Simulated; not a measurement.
CsCl-type TlI (high-temperature phase), treated with r²SCAN+rVV10 (plane waves, PAW).

Numerical settings: plane-wave cutoff 560 eV, 8×8×8 k mesh, Fermi–Dirac smearing 0.01 eV, scalar-relativistic PAW data made under PBE.

Computed at the level's own relaxed cell.

Question: Predict the band gap, smallest direct gap on the k points sampled, direct gap at Γ and lattice parameter a.

Answer: 
band gap: 1.89 eV
smallest direct gap on the k points sampled: 2.35 eV
direct gap at Γ: 7.25 eV
lattice parameter a: 4.186 Å

Spin–orbit coupling is not included; with these elements it can move the gap by several tenths of an eV or more.

The computed numbers hold no vibrational or temperature effects.

The result took about 40 core-seconds (a rough figure).
